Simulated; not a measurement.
Structure of molten Si24O47F2 (periodic cell): The frame is taken from the liquid, at a set temperature of 3200 K (mean kinetic temperature of the stretch 3100 K), run with the CHGNet potential and a short-range wall. O and F atoms were pushed apart under 1.9 Å during the dynamics, to hinder bonds among them. The volume is set by the preparation, not predicted. It is a model cell: composition and starting density were chosen by hand, and all elements were melted together. The stretch lasted under a few ps.

```yaml
crystal:
  lattice:
    - [10.40668, 0.00000, 0.00000]
    - [0.00000, 10.40668, 0.00000]
    - [0.00000, 0.00000, 10.40668]
  atoms:
    - { symbol: Si, position: [0.72387, 0.48128, 0.67580] }
    - { symbol: Si, position: [0.31933, 0.60110, 0.19666] }
    - { symbol: Si, position: [0.44414, 0.20304, 0.01141] }
    - { symbol: Si, position: [0.93231, 0.31432, 0.77178] }
    - { symbol: Si, position: [0.06277, 0.62274, 0.07909] }
    - { symbol: Si, position: [0.85404, 0.05906, 0.76250] }
    - { symbol: Si, position: [0.76639, 0.75231, 0.38959] }
    - { symbol: Si, position: [0.65028, 0.30127, 0.16812] }
    - { symbol: Si, position: [0.52218, 0.72968, 0.02004] }
    - { symbol: Si, position: [0.14829, 0.27847, 0.55754] }
    - { symbol: Si, position: [0.71179, 0.97338, 0.59140] }
    - { symbol: Si, position: [0.22799, 0.68049, 0.41901] }
    - { symbol: Si, position: [0.02902, 0.73510, 0.51653] }
    - { symbol: Si, position: [0.79503, 0.76833, 0.10362] }
    - { symbol: Si, position: [0.33457, 0.22558, 0.46039] }
    - { symbol: Si, position: [0.04052, 0.91026, 0.01290] }
    - { symbol: Si, position: [0.70480, 0.45881, 0.37961] }
    - { symbol: Si, position: [0.67762, 0.09432, 0.95003] }
    - { symbol: Si, position: [0.19959, 0.37108, 0.27140] }
    - { symbol: Si, position: [0.52359, 0.98416, 0.15432] }
    - { symbol: Si, position: [0.57977, 0.09492, 0.39227] }
    - { symbol: Si, position: [0.15199, 0.20528, 0.01283] }
    - { symbol: Si, position: [0.43437, 0.71646, 0.72833] }
    - { symbol: Si, position: [0.12243, 0.73615, 0.80409] }
    - { symbol: O, position: [0.44736, 0.62857, 0.09616] }
    - { symbol: O, position: [0.90556, 0.73613, 0.41824] }
    - { symbol: O, position: [0.85392, 0.43720, 0.72873] }
    - { symbol: O, position: [0.10126, 0.34578, 0.40699] }
    - { symbol: O, position: [0.60641, 0.22753, 0.30287] }
    - { symbol: O, position: [0.03837, 0.27943, 0.66264] }
    - { symbol: O, position: [0.25067, 0.68281, 0.75204] }
    - { symbol: O, position: [0.44828, 0.15122, 0.47534] }
    - { symbol: O, position: [0.02515, 0.74137, 0.66477] }
    - { symbol: O, position: [0.29924, 0.32031, 0.56205] }
    - { symbol: O, position: [0.75818, 0.84072, 0.23452] }
    - { symbol: O, position: [0.71999, 0.22818, 0.05044] }
    - { symbol: O, position: [0.14923, 0.81444, 0.43868] }
    - { symbol: O, position: [0.74604, 0.45964, 0.51879] }
    - { symbol: O, position: [0.10089, 0.80703, 0.11198] }
    - { symbol: O, position: [0.47641, 0.87760, 0.07330] }
    - { symbol: O, position: [0.65774, 0.99626, 0.06947] }
    - { symbol: O, position: [0.40737, 0.09136, 0.13869] }
    - { symbol: O, position: [0.53861, 0.98094, 0.31345] }
    - { symbol: O, position: [0.04540, 0.25896, 0.91692] }
    - { symbol: O, position: [0.67096, 0.02976, 0.71782] }
    - { symbol: O, position: [0.32072, 0.47122, 0.27452] }
    - { symbol: O, position: [0.70145, 0.86121, 0.49583] }
    - { symbol: O, position: [0.29521, 0.23280, 0.97633] }
    - { symbol: O, position: [0.22014, 0.14207, 0.48529] }
    - { symbol: O, position: [0.20632, 0.52484, 0.09825] }
    - { symbol: O, position: [0.09788, 0.06018, 0.04821] }
    - { symbol: O, position: [0.47930, 0.62549, 0.61320] }
    - { symbol: O, position: [0.69320, 0.09806, 0.50487] }
    - { symbol: O, position: [0.82472, 0.05789, 0.92670] }
    - { symbol: O, position: [0.47054, 0.71135, 0.87631] }
    - { symbol: O, position: [0.08556, 0.88848, 0.86270] }
    - { symbol: O, position: [0.52315, 0.13088, 0.91354] }
    - { symbol: O, position: [0.70521, 0.63006, 0.35937] }
    - { symbol: O, position: [0.32017, 0.26373, 0.31478] }
    - { symbol: O, position: [0.90624, 0.84504, 0.00751] }
    - { symbol: O, position: [0.66141, 0.45113, 0.22618] }
    - { symbol: O, position: [0.49479, 0.30133, 0.12416] }
    - { symbol: O, position: [0.87055, 0.93843, 0.65356] }
    - { symbol: O, position: [0.91499, 0.62258, 0.13470] }
    - { symbol: O, position: [0.76349, 0.62842, 0.67529] }
    - { symbol: O, position: [0.10507, 0.57977, 0.47278] }
    - { symbol: O, position: [0.12636, 0.29047, 0.14055] }
    - { symbol: O, position: [0.05942, 0.63960, 0.91135] }
    - { symbol: O, position: [0.81761, 0.20721, 0.74189] }
    - { symbol: O, position: [0.34273, 0.70965, 0.29488] }
    - { symbol: O, position: [0.67156, 0.69444, 0.03505] }
    - { symbol: F, position: [0.62521, 0.38221, 0.75233] }
    - { symbol: F, position: [0.42965, 0.85986, 0.69970] }
```

Level of theory: PBE, scalar-relativistic without spin-orbit coupling (plane waves to 420 eV, PAW). Sampling: the zone centre alone; Fermi-Dirac width 0.1 eV; no spin polarisation.

What static pressure (without the ions' kinetic part) does the frame have on this sampling and cutoff?

4.51 GPa

Give the forces on the atoms.


| atom | Fx | Fy | Fz |
|---|---|---|---|
| Si1 | -2.96 | 2.80 | 0.58 |
| Si2 | 2.94 | -2.18 | -6.70 |
| Si3 | -5.35 | 0.54 | 7.58 |
| Si4 | 2.36 | -1.77 | 1.73 |
| Si5 | 0.38 | 4.22 | -3.75 |
| Si6 | -3.83 | -3.64 | 0.61 |
| Si7 | -3.10 | 9.23 | -0.25 |
| Si8 | -4.24 | -1.19 | -0.73 |
| Si9 | -0.70 | 3.05 | -1.20 |
| Si10 | 0.55 | -1.08 | -4.99 |
| Si11 | 3.56 | -1.25 | -1.17 |
| Si12 | 0.73 | -0.11 | 0.06 |
| Si13 | 0.03 | -1.47 | -1.51 |
| Si14 | 3.26 | -1.02 | -1.63 |
| Si15 | -1.12 | 1.75 | -6.47 |
| Si16 | 4.11 | 1.89 | 0.27 |
| Si17 | -1.27 | 4.58 | -4.25 |
| Si18 | -1.08 | 1.63 | 3.02 |
| Si19 | 0.10 | -7.24 | 0.83 |
| Si20 | -0.42 | 5.03 | 2.49 |
| Si21 | -0.51 | 6.94 | 4.20 |
| Si22 | -2.64 | -0.71 | 1.90 |
| Si23 | -3.10 | -3.57 | -0.86 |
| Si24 | -3.50 | 1.76 | -0.21 |
| O25 | -3.86 | -3.29 | 3.67 |
| O26 | 6.66 | -0.04 | 2.48 |
| O27 | 5.61 | -2.18 | 3.29 |
| O28 | 0.10 | 0.69 | -0.56 |
| O29 | 2.58 | -0.77 | 1.01 |
| O30 | 0.83 | 0.15 | -0.42 |
| O31 | 4.03 | 0.39 | -0.87 |
| O32 | 12.00 | -6.70 | 0.71 |
| O33 | 0.51 | -0.11 | 2.23 |
| O34 | -0.87 | 7.72 | 6.76 |
| O35 | 0.51 | -1.64 | 2.52 |
| O36 | 0.47 | 0.89 | -0.11 |
| O37 | 0.01 | -0.21 | 0.62 |
| O38 | -0.09 | -2.39 | 1.20 |
| O39 | 1.97 | -3.69 | 1.16 |
| O40 | -2.51 | -8.82 | -3.56 |
| O41 | 0.59 | 0.36 | 0.75 |
| O42 | 1.99 | -0.23 | -1.80 |
| O43 | -0.24 | -4.19 | -2.90 |
| O44 | -3.89 | 2.12 | -4.75 |
| O45 | -1.25 | 0.91 | 6.59 |
| O46 | 0.14 | 0.98 | 2.32 |
| O47 | -0.37 | -4.23 | -2.95 |
| O48 | 2.14 | 0.35 | -2.16 |
| O49 | -8.97 | -4.37 | 3.11 |
| O50 | -3.78 | 4.24 | 0.39 |
| O51 | -0.59 | -1.95 | -0.42 |
| O52 | -0.44 | 0.42 | 0.54 |
| O53 | -0.75 | 1.01 | -3.31 |
| O54 | 2.24 | -0.80 | -4.03 |
| O55 | 1.20 | -0.13 | 0.32 |
| O56 | 1.34 | -1.17 | -1.29 |
| O57 | 4.26 | -1.49 | -4.14 |
| O58 | -3.91 | -8.34 | -0.86 |
| O59 | -1.41 | 1.17 | -2.26 |
| O60 | -6.73 | -1.37 | 1.30 |
| O61 | 1.71 | -1.45 | 0.57 |
| O62 | 1.10 | 1.93 | -3.14 |
| O63 | 0.57 | 2.99 | 0.76 |
| O64 | -0.10 | 0.22 | -0.10 |
| O65 | -2.13 | 0.95 | 0.15 |
| O66 | 1.96 | 3.17 | -0.78 |
| O67 | 0.71 | 2.50 | 3.77 |
| O68 | -0.03 | -1.06 | 2.01 |
| O69 | 2.21 | 1.17 | 0.02 |
| O70 | -2.54 | 2.40 | 4.59 |
| O71 | 2.49 | 1.08 | 0.28 |
| F72 | 0.29 | 1.42 | -1.26 |
| F73 | 0.02 | 3.21 | -1.01 |
(forces in eV/Å)
